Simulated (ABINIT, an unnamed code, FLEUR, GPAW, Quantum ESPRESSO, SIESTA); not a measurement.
One structure in several programs: YSF (P4/nmm, 6 atoms in the cell)

Self-consistent single point.

```
YSF
1.0
    3.76469     0.00000     0.00000
    0.00000     3.76469     0.00000
    0.00000     0.00000     6.81165
Y S F
2 2 2
Direct
  0.00000   0.50000   0.22723
  0.50000   0.00000   0.77277
  0.00000   0.50000   0.64557
  0.50000   0.00000   0.35443
  0.00000   0.00000   0.00000
  0.50000   0.50000   0.00000
```

Shared settings, as the unnamed code writes them: kpoints.mp_grid.grid = 1 1 1; scf.occupations.method = fixed. Potentials and cutoffs stand in the table.

| code | model | pressure (GPa) | largest force (eV/Å) | cutoff |
|---|---|---|---|---|
| Quantum ESPRESSO | PBEsol, SSSP 1.1.2 efficiency (PBE) pseudopotentials | 17.05 | 3.313 | 40 Ry |
| SIESTA | GGA PBEsol, numerical atomic orbitals TZP, PseudoDojo PBEsol standard norm-conserving potentials (rewritten from UPF to PSML) | 16.09 | 3.765 | grid 300 Ry |
| GPAW | PBEsol, GPAW PAW datasets PBEsol (made by gpaw-setup) | – | 3.324 | 950 eV |
| FLEUR | PBEsol, all-electron FLAPW (FLEUR), scalar-relativistic valence | – | 3.352 | Kmax 3.9 1/bohr |
| unnamed code | PBEsol, PAW files made with PBE | 16.97 | 3.308 | default |
| ABINIT | PBEsol, norm-conserving pseudopotentials (PseudoDojo nc-sr-04 PBEsol standard) | 17.06 | 3.328 | 42 Ha |

Size of the force on each atom (eV/Å): Sizes of forces hide their directions.

| code | Y1 | Y2 | S3 | S4 | F5 | F6 |
|---|---|---|---|---|---|---|
| Quantum ESPRESSO | 3.313 | 3.313 | 1.792 | 1.792 | 0.000 | 0.000 |
| SIESTA | 3.765 | 3.765 | 1.937 | 1.937 | 0.000 | 0.000 |
| GPAW | 3.324 | 3.324 | 1.767 | 1.767 | 0.000 | 0.000 |
| FLEUR | 3.352 | 3.352 | 1.773 | 1.773 | 0.000 | 0.000 |
| unnamed code | 3.308 | 3.308 | 1.791 | 1.791 | 0.000 | 0.000 |
| ABINIT | 3.328 | 3.328 | 1.795 | 1.795 | 0.000 | 0.000 |

A dash marks a value that a program does not give, or that is left out as unsure.

The spread over the programs that give each value: pressure within 0.97 GPa; largest force within 0.457 eV/Å.

SIESTA uses small atom-centred bases, whose incompleteness enters pressures, forces and empty levels differently from a plane-wave cutoff. FLEUR treats all electrons, but the usual bases taken here (sphere radii, linearisation, local orbitals, empty states) were not tested for convergence, so the values are no reference for the others. The unnamed code's pressure is given at a fixed set of plane waves, as the other plane-wave codes print theirs; with its correction for the finite basis it is 17.15 GPa. The pressure of GPAW is left out: its cutoff lies under the one at which its stress was checked. In the force vectors, SIESTA (by 0.446) lies more than 0.08 eV/Å from the median of the plane-wave programs.

On the base mesh (6 6 4) the same programs gave: the unnamed code pressure -2.42 GPa, gap on the mesh 1.199 eV; Quantum ESPRESSO pressure -2.37 GPa, gap on the mesh 1.191 eV; ABINIT pressure -2.35 GPa; SIESTA pressure -3.76 GPa.

The large pressures and forces in the tables are thus artefacts of the single k-point, not properties of the crystal: on the base mesh the largest force is only 0.13 eV/Å in both the unnamed code and Quantum ESPRESSO. The tables only compare the programs at equal settings.

The starting cell comes from a database of computed structures (which also holds hypothetical and non-ambient phases and stackings), without a prior relaxation at this level. Its lattice was rescaled by a random factor within 2.5 % of one.

Left out of this page: CP2K (on another mesh).

Keys are those of the unnamed code.
